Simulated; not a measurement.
**Li2Se: uniaxial strain ε_zz = −1.50 %**

Base system: Li2Se in the anti-fluorite structure (space group Fm-3m, No. 225; a = 5.945 Å). Axes: x, y, z lie along the cube axes.

One thing is altered: uniaxial strain ε_zz = −1.50 %, all other strain components held at zero, atoms relaxed at fixed cell.

Computed with PBEsol (plane waves to 420 eV, PAW, without spin-orbit coupling). Γ-centred 10×10×10 mesh, Fermi–Dirac width 0.05 eV.

| quantity | base | changed | shift |
|---|---|---|---|
| volume per atom | 17.51 Å³ | 17.25 Å³ | -0.26 Å³ |
| shortest interatomic distance | 4.865 bohr | 4.840 bohr | -0.0242 bohr |
| energy relative to the base (free energy F) | 0 meV/atom | +0.9 meV/atom | +0.9 meV/atom |
| pressure (mean of the normal stresses, compression positive) | 0.00 GPa | 0.55 GPa | +0.55 GPa |
| band gap | 2.82 eV | 2.73 eV | -0.09 eV |
| gap character | – | indirect, Γ → M | – |
| smallest direct gap | 3.36 eV | 3.39 eV | +0.03 eV |
| electron mass | 0.61 mₑ along k, 0.31 mₑ across (at X) | 0.59 mₑ along k, 0.31 mₑ across (at X) | – |
| hole mass | – | 0.35 mₑ along z, 0.75 mₑ across (at Γ) | – |
| valence-band top at Γ (three highest levels, from the VBM) | 0.00, 0.00, 0.00 eV | 0.00, -0.05, -0.05 eV | – |
| stress (xx, yy, zz, yz, xz, xy; compression positive) | – | (0.30, 0.30, 1.05, 0.00, 0.00, 0.00) GPa | – |

Masses are band curvatures over ±0.01 Å⁻¹ around the edge. Along k means along the line from Γ to the band edge. No phonon test of stability was made. k-point labels follow each cell's own Brillouin zone.

The program is an electronic-structure code.
